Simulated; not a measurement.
Adsorption energy and surface dipole of O on the 1x1 (0001) surface of WC-type MoN (cut with top plane Mo), one in a 1x1 cell, started at the site 'over N at depth 1.4 Å', worked from the runs' numbers; total energies count from the potentials' own zero.

Host crystal: WC-type MoN, a metal or without a clear band gap (PBE).

Calculation: PBE (plane waves to 420 eV, PAW).

Set-up: 8 atoms, 8.4 Å thick at the start under the adsorbate (thin: gaps and levels are the slab's own); mesh 12x12x1; 0.1 eV smearing; dipole correction on; 3 atoms held, the rest relaxed; symmetry of the start imposed; no spin, no spin-orbit, no U, no dispersion correction. At the end it is bonded to 3 Mo. In PBE it is, or lies within 0.03 eV of, the lowest of the starts that converged.

| quantity | value |
|---|---|
| slab with the adsorbate | -21544.372 eV |
| clean slab, same cell and mesh | -20975.371 eV |
| reference, ½ O2(g) | -564.968 eV |
| area of the cell | 7.14 Å² |
| change of the step from the bottom to the top vacuum level | 0.998 eV |

### Question
What is the adsorption energy against this reference?

### Answer
E(slab + adsorbate) − E(slab) − E(reference) = -4.03 eV, so in this state the adsorbate is more stable than in the reference, at a coverage of 14.00 a nm².

### Question
What dipole does adsorption add to the slab along the outward normal (Helmholtz relation, ε₀ = 0.005526 e/(V·Å))?

### Answer
p = −ε₀·A·ΔV = -0.039 e·Å = -0.19 D; its negative end points to the vacuum, which raises the vacuum level.
